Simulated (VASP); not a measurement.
## BP: energy against strain

BP (zinc blende, F-43m, 11.746 Å³/atom at rest, cube axes along x, y and z) under a strain ε along a cube axis (axis z), the other axes held. PBE in VASP (plane waves, PAW), 600 eV, 12×12×12 Γ-centred mesh, Gaussian smearing 0.05 eV; ions are relaxed within the symmetry of each cell.

Here s stands for strain and y for E less E0.

```
strain (%)  E less E0 (meV/atom)
----------  --------------------
-3.00                          ?
-1.50                       2.90
-1.00                       1.29
-0.50                       0.33
0.00                        0.00
0.50                        0.29
1.00                        1.20
1.50                        2.72
```

**Question.** Fit y against s with a parabola, and predict the withheld value at s = -3.00.

**Answer.** Least squares gives y = -0.002 - 0.0543·s + 1.2495·s². Residuals (row less fit): 0.009, -0.012, -0.008, 0.002, 0.007, 0.007, -0.008; standard error 0.010 (degrees of freedom: 4). Twice the quadratic coefficient over the volume, 2 × 1.2495 meV × 10⁴ × 0.1602 / 11.746 Å³, is the elastic constant C11 = 341 ± 1.2 GPa. At the withheld row, y = -0.002 - 0.0543 × (-3.0) + 1.2495 × (-3.0)² = 11.406 meV/atom. The calculation gives 11.58 meV/atom, 0.174 meV/atom above the prediction (1.5 % of the range of y in the table). The row lies outside the fitted rows, so this is an extrapolation. From the scatter of the fitted rows alone, a prediction at this place has a standard error of 0.040 meV/atom, so the miss is 4.3 times that.

One order more, fitted to all 13 runs of the series, follows each within 0.01, so the miss is the next term of a smooth law. Rows are the converged runs of the series near zero and its far end; series whose fitted rows scatter by over a few per cent of the range, as at a crossing or softening among them, aren't shown in this form. Most that stay on the fit to the last digits aren't either.
